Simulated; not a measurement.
Results of r²SCAN+rVV10 (PAW) for cubic perovskite RbZnF3.

Output (set-up and result lines):

```
Crystal: 5 atoms, lattice volume = 69.585 Å³
Basis set: ecut = 560 eV, 2103 PW (Γ), exchange–correlation on 96×96×96 points (27 copies of the dense FFT grid, shifted against one another)
Bands: 26, of which v1, the nominal top of the filled ones, is band 21 counted from 1 (20 counted from 0)
Symmetry: 48 space group operations
Space group: Pm-3m (ITA 221), of the structure as read, at distance tolerance 4.1e-5 Å
k-points: 35 of 512
Functional: x = r2scan, c = r2scan + rvv10(b = 11.95, C = 0.0093); τ floored in thin density (d = 2e-4 eV/Å³)
SCF iter   1: F=—  HF=-9034.709703 eV  |F-HF|=—  |Δ(HF+E_count)|=         —  Δρ=1.18e-2  dr2=5.01e-2  dr2_τ=7.93e-2
SCF iter   2: F=—  HF=-9034.761577 eV  |F-HF|=—  |Δ(HF+E_count)|=   5.19e-2  Δρ=3.94e-3  dr2=5.75e-3  dr2_τ=8.19e-4
  ...
SCF iter   8: F=—  HF=-9034.760053 eV  |F-HF|=—  |Δ(HF+E_count)|=   1.31e-8  Δρ=2.26e-6  dr2=2.51e-9  dr2_τ=1.23e-10
SCF iter   9: F=-9034.760053 eV  HF=-9034.760053 eV  |F-HF|=7.28e-12  |Δ(HF+E_count)|=  4.46e-10  Δρ=2.41e-7  dr2=4.62e-11  dr2_τ=1.69e-12
SCF 1 converged in 9 iterations: F = -9034.760053 eV  dr2 = 4.62e-11
SCF converged after 9 iterations
Free energy (F): -9034.760053 eV
Internal energy: -9034.760053 eV  (E = F + TS)
E sigma→0 (E₀):  -9034.760053 eV
Fermi energy:    6.225645 eV
--- Forces (eV/Å), atoms counted from 1 ---
  atom   1  Rb    -0.00000000    -0.00000000     0.00000000
  atom   2  Zn     0.00000000     0.00000000     0.00000000
  atom   3  F      0.00000000    -0.00000000     0.00000000
  atom   4  F      0.00000000     0.00000000     0.00000000
  atom   5  F     -0.00000000     0.00000000     0.00000000
--- Stress (GPa, compression-positive) ---
       -1.655004       0.000000       0.000000
        0.000000      -1.655004       0.000000
        0.000000       0.000000      -1.655004
  P = ⅓ Tr σ = -1.6550 GPa (-16.550 kbar)
```

Write an input file that could have produced this run (the log leaves some choices open).

Several could match; the one computed here: 
Input:
```yaml
crystal:
  lattice:
    - [4.113127798, 0.0, 0.0]
    - [0.0, 4.113127798, 0.0]
    - [0.0, 0.0, 4.113127798]
  atoms:
    - { symbol: Rb, position: [0.0, 0.0, 0.0] }
    - { symbol: Zn, position: [0.5, 0.5, 0.5] }
    - { symbol: F, position: [0.5, 0.0, 0.5] }
    - { symbol: F, position: [0.0, 0.5, 0.5] }
    - { symbol: F, position: [0.5, 0.5, 0.0] }
basis:
  ecutwfc: 560
  ecutrho_ratio: 4
  xc_grid: 3
kpoints:
  mp_grid: { grid: [8, 8, 8] }
hamiltonian:
  xc: r2scan
  dispersion: rvv10
  pseudopotentials: { kind: paw }
scf:
  occupations: { method: fermi_dirac, width: 0.01 }
  convergence: { dr2_threshold: 0.0000000005 }
output:
  forces: true
  stress: true
  eigenvalues: true
```

The cell is one volume of an energy–volume scan, off the minimum.

The PAW data were made under PBE.
